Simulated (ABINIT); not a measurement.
A self-consistent single point of Te (P3_221, 3 atoms in the cell) with ABINIT.

Computed with LDA (PW92), spin-orbit coupling, PAW (JTH v2.0 LDA PAW) (plane waves; ABINIT).

```xyz
3
Lattice="4.4469 0.0000 0.0000 -2.2235 3.8512 0.0000 0.0000 0.0000 5.9149" Properties=species:S:1:pos:R:3 pbc="T T T"
Te     1.1962     0.0000     0.9858
Te    -0.5981     1.0360     4.9291
Te     1.6254     2.8152     2.9575
```

Reference input (self-consistent single point, DFT, PBEsol, plane waves, PAW (JTH v2.0 PBE PAW, files made for PBE)): pseudos = [Te.GGA_PBE-JTH.xml]; ecut = 40 Ry; pawecutdg = 80 Ry; pawxcdev = 0; ixc = -116133; occopt = 7; tsmear = 0.1 eV; ngkpt = 6 6 4; nshiftk = 1; shiftk = 0 0 0; potentials = JTH v2.0 PBE PAW; nband = 14. This run's input differs from it in these lines:

```diff
@@ -1,4 +1,4 @@
-# Te, JTH v2.0 PBE PAW
+# Te, JTH v2.0 LDA PAW
 pp_dirpath "./"
-pseudos "Te.GGA_PBE-JTH.xml"
+pseudos "Te.LDA_PW-JTH.xml"
 acell 8.4034794148 8.4034794148 11.1775788491
@@ -19,7 +19,9 @@
 pawxcdev 0
-ixc -116133
+ixc 7
+nspinor 2
+nspden 1
 occopt 7
 tsmear 0.1 eV
-nband 14
-kptopt 1
+nband 30
+kptopt 4
 ngkpt 6 6 4
```

Its files differ too (potentials: JTH v2.0 PBE PAW → JTH v2.0 LDA PAW).

The program printed (abridged):

```
--- !BeginCycle
solver: {iscf: 17, nstep: 100, nline: 4, wfoptalg: 10, }
tolerances: {tolvrs: 1.00E-11, }
...

     iter   Etot(hartree)      deltaE(h)  residm     nres2
 ETOT  1  -25.250420655111    -2.525E+01 3.109E-02 7.971E-01
 ETOT  2  -25.300625043750    -5.020E-02 1.281E-02 1.022E-01
 ETOT  3  -25.300369870370     2.552E-04 8.368E-03 1.589E-03
 ETOT  4  -25.300370793057    -9.227E-07 1.632E-03 1.983E-04
 ETOT  5  -25.300371058621    -2.656E-07 1.839E-03 8.551E-06
   [... 2 lines left out ...]
 ETOT  8  -25.300371068530    -2.559E-10 1.572E-04 1.096E-08
 ETOT  9  -25.300371068599    -6.922E-11 2.536E-04 2.391E-10
 ETOT 10  -25.300371068622    -2.263E-11 5.213E-05 8.124E-11
 ETOT 11  -25.300371068639    -1.762E-11 7.810E-05 3.030E-12
 At SCF step   11       nres2   =  3.03E-12 < tolvrs=  1.00E-11 =>converged.

 Cartesian components of stress tensor (hartree/bohr^3)
  sigma(1 1)=  5.22186243E-05  sigma(3 2)=  0.00000000E+00
  sigma(2 2)=  5.22186254E-05  sigma(3 1)=  0.00000000E+00
  sigma(3 3)=  3.45247962E-05  sigma(2 1)=  9.83771946E-14

 ----iterations are completed or convergence reached----

 reduced coordinates (array xred) for    3 atoms
       0.269000000004      0.000000000017      0.166666666665
       0.000000000007      0.269000000014      0.833333333332
       0.731000000011      0.731000000021      0.499999999999
 cartesian forces (eV/Angstrom) at end:
    1      0.18481522367257     0.00000000194200    -0.00000000000000
    2     -0.09240761351686     0.16005467774192     0.00000000000000
   [... lines left out ...]
 Fermi (or HOMO) energy (hartree) =  -0.25993   Average Vxc (hartree)=  -0.34538
 Fermi (or HOMO) energy (eV) =  -7.07309   Average Vxc (eV)=  -9.39837
   [... lines left out ...]
'-kT*entropy'       : -4.56022030901340E-05
total_energy        : -2.53003714470921E+01
total_energy_eV     : -6.88458119247408E+02
...

-Cartesian components of stress tensor (GPa)         [Pressure= -1.3628E+00 GPa]
- sigma(1 1)=  1.53632471E+00  sigma(3 2)=  0.00000000E+00
- sigma(2 2)=  1.53632474E+00  sigma(3 1)=  0.00000000E+00
- sigma(3 3)=  1.01575440E+00  sigma(2 1)=  2.89435651E-09

 Calculation completed.
```

The run converged in 11 iterations. Against the reference run the pressure goes from -0.60 to -1.36 GPa and the largest force goes from 0.202 to 0.185 eV/Å.

The starting cell comes from a database of published, mostly measured structures (it also holds non-ambient and calculated ones), without a prior relaxation at this level.

Cost on one core of a shared machine: roughly 5 min.
